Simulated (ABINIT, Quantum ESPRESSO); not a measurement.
An ABINIT input for a self-consistent single point of WSi₂ (P1, 3 atoms in the cell) (DFT, LDA (PW92), plane waves, norm-conserving pseudopotentials (PseudoDojo nc-sr-04 LDA standard)):

```
# WSi2, PseudoDojo nc-sr-04 LDA standard
pp_dirpath "./"
pseudos "Si.upf, W.upf"
acell 8.5517728347 8.5517728347 8.5517728347
rprim
        -0.3546645226    0.3546645226    0.8651162655
         0.3546645226   -0.3546645226    0.8651162655
         0.3546645226    0.3546645226   -0.8651162655
natom 3
ntypat 2
znucl 14 74
typat 1 1 2
xred
         0.6669730000    0.6832140000    0.0253420000
         0.3639920000    0.3030030000    0.9796120000
         0.9690340000    0.0137840000    0.9950470000
ecut 70 Ry
occopt 7
tsmear 0.00499791
nband 16
kptopt 1
ngkpt 7 7 9
nshiftk 1
shiftk 0 0 0
nstep 60
tolvrs 1.0e-10
prtwf 0
prtden 0
```

Question: Translate this input to Quantum ESPRESSO.

Answer: One input that does it (others would too):

```fortran
&control
  calculation = 'scf'
  prefix = 'wsi2'
  outdir = './tmp/'
  pseudo_dir = './'
  tprnfor = .true.
  tstress = .true.
/
&system
  ibrav = 0
  nat = 3
  ntyp = 2
  ecutwfc = 40
  ecutrho = 320
  occupations = 'smearing'
  smearing = 'gaussian'
  degauss = 0.0099958
/
&electrons
  conv_thr = 1.0d-10
  mixing_beta = 0.5
/
ATOMIC_SPECIES
Si    28.0850  si_lda_v1.uspp.F.UPF
W    183.8400  w_lda_v1.2.uspp.F.UPF
ATOMIC_POSITIONS crystal
Si    0.6669730000    0.6832140000    0.0253420000
Si    0.3639920000    0.3030030000   -0.0203880000
W    -0.0309660000    0.0137840000   -0.0049530000
K_POINTS automatic
7 7 9  0 0 0
CELL_PARAMETERS angstrom
  -1.6050000000     1.6050000000     3.9150000000
   1.6050000000    -1.6050000000     3.9150000000
   1.6050000000     1.6050000000    -3.9150000000
```

Basis settings and potentials, where a program has them, do not carry over. This input uses DFT, LDA (PZ), plane waves, GBRV 1.5 ultrasoft (LDA) pseudopotentials. LDA parametrisations can differ slightly between programs.

The starting cell has typed, rounded lattice constants, without a prior relaxation at this level. Its atoms were displaced at random from the sites of space group no. 139.
